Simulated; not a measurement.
**CdI2: response to strain**

Consider CdI2 in the CdI2 type structure (space group P-3m1, No. 164; a = 4.1527 Å, c = 6.5508 Å; layered, stacked along the Cartesian z axis). Axes: x lies along a and z along c of the hexagonal cell.

Strains are applied to the cell and any free atomic positions relax.

The values are results of PBEsol-D3(BJ)/PAW, no SOC, not measurements.

Notes on the quantities. pressure: mean of the normal stresses, compression positive.

| variant | shortest interatomic distance | pressure | band gap |
|---|---|---|---|
| base | 2.946 Å | 0.00 GPa | 2.17 eV |
| uniaxial strain ε_xx = −3.00 % | 2.919 Å | 0.91 GPa | 1.98 eV |
| uniaxial strain ε_xx = −2.50 % | 2.923 Å | 0.75 GPa | 2.01 eV |
| uniaxial strain ε_xx = −1.50 % | 2.931 Å | 0.43 GPa | 2.09 eV |
| uniaxial strain ε_xx = −1.00 % | 2.936 Å | 0.28 GPa | 2.12 eV |
| uniaxial strain ε_xx = −0.50 % | 2.941 Å | 0.14 GPa | 2.16 eV |
| uniaxial strain ε_xx = +0.50 % | 2.944 Å | -0.14 GPa | 2.17 eV |
| uniaxial strain ε_xx = +1.50 % | 2.940 Å | -0.40 GPa | 2.15 eV |
| uniaxial strain ε_xx = +2.00 % | 2.938 Å | -0.52 GPa | 2.14 eV |
| uniaxial strain ε_xx = +3.00 % | 2.934 Å | -0.76 GPa | 2.13 eV |

Spin-orbit coupling, missing from the scalar runs, can matter with I. No phonon test of stability was made.
